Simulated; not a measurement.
Start of a relaxation of rock-salt TiN (1 1 1) on rock-salt MgO (1 1 1) (film strained to the substrate, faces as cut), prepared with a machine-learned potential:

```xyz
19
Lattice="3.0078 0.0000 0.0384 1.5039 2.6048 0.0468 -0.0418 1.3622 24.8783" Properties=species:S:1:pos:R:3 pbc="T T T"
Mg     2.1417     0.6508     1.2737
Mg     3.6665     1.4908     3.8377
Mg     2.1372     2.3327     6.2691
Mg     2.0999     0.5675     8.7086
Mg     0.5564     1.4103    11.1494
Mg     2.0339     2.2651    13.6518
O      2.1759     2.3733     2.6159
O      2.1521     0.6100     5.0196
O      0.6159     1.4503     7.4516
O      2.0805     2.2908     9.9237
O      3.5482     3.1364    12.3910
N      0.5164     1.3866    14.9452
N      1.9987     2.2384    17.4003
N      3.4725     3.0834    19.8841
N      0.4345     1.3191    22.3152
Ti     3.5207     3.1196    16.1665
Ti     0.4808     1.3600    18.5707
Ti     1.9543     2.2027    21.0437
Ti     3.4328     3.0389    23.4235
```

Method: PBE (plane waves to 420 eV, PAW). Spin–orbit coupling is left out; the runs are not spin-polarised. Its k-point mesh 12×12×1, Fermi–Dirac width 0.05 eV.

Held fixed: cell quantities a, b, gamma; free forces relaxed under 0.04 eV/Å.

Q: What does it relax into, and how much energy is released?

A: The energy falls by 0.107 eV per cell, and it relaxes into this structure:

```xyz
19
Lattice="3.0079 0.0002 0.0224 1.5039 2.6048 0.0444 -0.1717 1.4168 24.7145" Properties=species:S:1:pos:R:3 pbc="T T T"
Mg     2.0698     0.7107     1.2213
Mg     3.5567     1.5462     3.7342
Mg     2.0351     2.3829     6.1892
Mg     2.0172     0.6149     8.6226
Mg     0.4947     1.4518    11.0787
Mg     1.9799     2.2893    13.5614
O      2.0616     2.4308     2.4816
O      2.0439     0.6627     4.9116
O      0.5224     1.4991     7.3681
O      2.0082     2.3361     9.8463
O      3.4938     3.1732    12.3233
N      0.4656     1.4042    14.8708
N      1.9520     2.2420    17.2885
N      3.4380     3.0790    19.7641
N      0.4122     1.3105    22.1968
Ti     3.4652     3.1261    16.0753
Ti     0.4391     1.3582    18.4771
Ti     1.9251     2.1948    20.9784
Ti     3.4123     3.0330    23.3442
```
